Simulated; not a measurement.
# PbZrO3/SrSnO3 cubic perovskite (001) superlattice Pb5Sn4Sr3Zr4O24 on PbZrO3, with like interfaces (PbZrO3 and SrSnO3 held in this type, which need not be the stable form; untilted and non-polar, as the cell's symmetry holds it, where a distortion can lie lower)

A (001) superlattice of 4 unit cells of PbZrO3 and 4 of SrSnO3 (both in the cubic perovskite type), in-plane lattice that of PbZrO3; the first cation plane of SrSnO3 is replaced by that of PbZrO3, so both interfaces are alike; the cell holds Pb5O24Zr4Sn4Sr3 (PbZrO3 and SrSnO3 held in this type, which need not be the stable form; untilted and non-polar, as the cell's symmetry holds it, where a distortion can lie lower).

All values below come from PBE (plane waves to 420 eV, PAW). Scalar-relativistic, without spin–orbit coupling; with elements this heavy it can move edges by tenths of an eV. Its k-point mesh 6×6×1, Fermi–Dirac width 0.01 eV.

- period: 32.99 Å
- in-plane lattice vector: 4.186 Å
- strain of bulk SrSnO3 held on this lattice, in plane and along the normal: +1.93 %, then -0.99 %
- PBE gap of the superlattice over the mesh and listed points off it: 1.10 eV
- band offsets: not given

```
CELL_PARAMETERS angstrom
      4.18638     0.00000     0.00000
      0.00000     4.18638     0.00000
      0.00000     0.00000    32.99088
ATOMIC_POSITIONS crystal
  Pb 0.00000 0.00000 0.99968
  O  0.50000 0.50000 0.00048
  Zr 0.50000 0.50000 0.06423
  O  0.50000 0.00000 0.06434
  O  0.00000 0.50000 0.06434
  Pb 0.00000 0.00000 0.12677
  O  0.50000 0.50000 0.12712
  Zr 0.50000 0.50000 0.19069
  O  0.50000 0.00000 0.19065
  O  0.00000 0.50000 0.19065
  Pb 0.00000 0.00000 0.25405
  O  0.50000 0.50000 0.25405
  Zr 0.50000 0.50000 0.31740
  O  0.50000 0.00000 0.31745
  O  0.00000 0.50000 0.31745
  Pb 0.00000 0.00000 0.38133
  O  0.50000 0.50000 0.38098
  Zr 0.50000 0.50000 0.44387
  O  0.50000 0.00000 0.44376
  O  0.00000 0.50000 0.44376
  Pb 0.00000 0.00000 0.50842
  O  0.50000 0.50000 0.50762
  Sn 0.50000 0.50000 0.56905
  O  0.50000 0.00000 0.56999
  O  0.00000 0.50000 0.56999
  Sr 0.00000 0.00000 0.63104
  O  0.50000 0.50000 0.63078
  Sn 0.50000 0.50000 0.69240
  O  0.50000 0.00000 0.69244
  O  0.00000 0.50000 0.69244
  Sr 0.00000 0.00000 0.75405
  O  0.50000 0.50000 0.75405
  Sn 0.50000 0.50000 0.81569
  O  0.50000 0.00000 0.81566
  O  0.00000 0.50000 0.81566
  Sr 0.00000 0.00000 0.87705
  O  0.50000 0.50000 0.87732
  Sn 0.50000 0.50000 0.93905
  O  0.50000 0.00000 0.93811
  O  0.00000 0.50000 0.93811
```
